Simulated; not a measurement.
## Mg2Sn: biaxial strain −2.50 %, plane normal [111], relaxed out of plane

The parent structure is Mg₂Sn (space group Fm-3m, No. 225; a = 6.818 Å; relaxed with 0.1 eV smearing). Axes: x, y, z lie along the cube axes.

The change: biaxial strain −2.50 %, plane normal [111], relaxed out of plane (Cartesian); in-plane vectors clamped, the third vector and the atoms free.

Computed with DFT with PBE, PAW potentials and a 420 eV plane-wave cutoff, scalar-relativistic without spin-orbit coupling. Settings: 15×15×15 k-points, 0.1 eV Fermi–Dirac smearing.

The volume per atom shrinks by 0.97 Å³, from 26.41 Å³ to 25.44 Å³ and the space group goes from Fm-3m (No. 225) to R-3m (No. 166). The shortest interatomic distance shrinks by 0.052 Å to 2.900 Å and the energy goes up by 9.8 meV/atom. The pressure (mean of the normal stresses, compression positive) goes from zero to 1.7 GPa and the band gap remains zero. The out-of-plane strain amounts to +1.35 % and the ratio −ε⊥/ε∥ comes out as 0.54. The mean in-plane stress (compression positive) comes out as +2.5 GPa.

Final structure (turned so that z lies along the plane normal):

```
Mg2Sn
1.0
    4.70024     0.00000     0.00000
    2.35012     4.07053     0.00000
    2.35012    -1.35684     3.98922
Mg Sn
2 1
Direct
  0.50444   0.24778   0.74334
  0.49556   0.75222   0.25666
  0.00000   0.00000   0.00000
```

Stability against distortions was not tested.
